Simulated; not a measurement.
Take SnO2 in the rutile structure (space group P4_2/mnm, No. 136; a = 4.769 Å, c = 3.212 Å) as the base. Axes: x, y, z lie along a, b, c of the conventional cell.

Level of theory: PBEsol (PAW, scalar-relativistic without spin-orbit coupling).

The change: uniaxial strain ε_xx = +1.80 %, all other strain components held at zero, atoms relaxed at fixed cell.

Problem. Predict the new stress and energy relative to the base.

Solution. The stress (xx, yy, zz, yz, xz, xy; compression positive) comes out as (-3.98, -2.67, -2.44, 0.00, 0.00, 0.00) GPa; the energy increases by 2.7 meV/atom.

No phonon test of stability was made.
